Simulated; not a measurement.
Start of a relaxation of Ti-slab on hBN (a run towards one local minimum of the spacing) (the planes next to the gap being B/N below and Ti above; layers strained to one cell):

```yaml
crystal:
  lattice:
    - [5.01764, 0.00000, 0.00000]
    - [-2.50882, 4.34540, 0.00000]
    - [0.00000, 0.00000, 28.00000]
  atoms:
    - { symbol: B, position: [0.16667, 0.33333, 0.33929] }
    - { symbol: B, position: [0.16667, 0.83333, 0.33929] }
    - { symbol: B, position: [0.66667, 0.33333, 0.33929] }
    - { symbol: B, position: [0.66667, 0.83333, 0.33929] }
    - { symbol: N, position: [0.33333, 0.16667, 0.33929] }
    - { symbol: N, position: [0.33333, 0.66667, 0.33929] }
    - { symbol: N, position: [0.83333, 0.16667, 0.33929] }
    - { symbol: N, position: [0.83333, 0.66667, 0.33929] }
    - { symbol: Ti, position: [0.00000, 0.00000, 0.41429] }
    - { symbol: Ti, position: [0.33333, 0.66667, 0.41429] }
    - { symbol: Ti, position: [0.66667, 0.33333, 0.41429] }
    - { symbol: Ti, position: [0.00000, 0.33333, 0.49643] }
    - { symbol: Ti, position: [0.33333, 0.00000, 0.49643] }
    - { symbol: Ti, position: [0.66667, 0.66667, 0.49643] }
    - { symbol: Ti, position: [0.00000, 0.00000, 0.57857] }
    - { symbol: Ti, position: [0.33333, 0.66667, 0.57857] }
    - { symbol: Ti, position: [0.66667, 0.33333, 0.57857] }
    - { symbol: Ti, position: [0.00000, 0.33333, 0.66071] }
    - { symbol: Ti, position: [0.33333, 0.00000, 0.66071] }
    - { symbol: Ti, position: [0.66667, 0.66667, 0.66071] }
```

The numbers are results of PBE+D3(BJ) (plane waves to 420 eV, PAW), not measurements. Scalar-relativistic, without spin–orbit coupling; the runs are not spin-polarised. Its k-point mesh 9×9×1, Fermi–Dirac width 0.05 eV. A dipole correction is on.

Held fixed: the whole cell; x and y of atoms 15, 16, 17, 18, 19, 20 are held; free forces relaxed under 0.012 eV/Å.

### Question
What does it relax into, and how much energy is released?

### Answer
The energy falls by 0.846 eV, and the end has space group P3, which the start had and the run cannot lower; the largest move of an atom within the cell is 0.246 Å (Ti10).

```yaml
crystal:
  lattice:
    - [5.01764, 0.00000, 0.00000]
    - [-2.50882, 4.34540, 0.00000]
    - [0.00000, 0.00000, 28.00000]
  atoms:
    - { symbol: B, position: [0.16916, 0.33753, 0.34384] }
    - { symbol: B, position: [0.16837, 0.83084, 0.34384] }
    - { symbol: B, position: [0.66667, 0.33333, 0.33116] }
    - { symbol: B, position: [0.66247, 0.83163, 0.34384] }
    - { symbol: N, position: [0.33555, 0.16733, 0.33843] }
    - { symbol: N, position: [0.33333, 0.66667, 0.33897] }
    - { symbol: N, position: [0.83267, 0.16822, 0.33843] }
    - { symbol: N, position: [0.83178, 0.66445, 0.33843] }
    - { symbol: Ti, position: [0.00000, 0.00000, 0.41507] }
    - { symbol: Ti, position: [0.33333, 0.66667, 0.42309] }
    - { symbol: Ti, position: [0.66667, 0.33333, 0.41002] }
    - { symbol: Ti, position: [0.96385, 0.29860, 0.49640] }
    - { symbol: Ti, position: [0.33475, 0.03615, 0.49640] }
    - { symbol: Ti, position: [0.70140, 0.66525, 0.49640] }
    - { symbol: Ti, position: [0.00000, 0.00000, 0.58134] }
    - { symbol: Ti, position: [0.33333, 0.66667, 0.57652] }
    - { symbol: Ti, position: [0.66667, 0.33333, 0.58095] }
    - { symbol: Ti, position: [0.00000, 0.33333, 0.65705] }
    - { symbol: Ti, position: [0.33333, 0.00000, 0.65705] }
    - { symbol: Ti, position: [0.66667, 0.66667, 0.65705] }
```
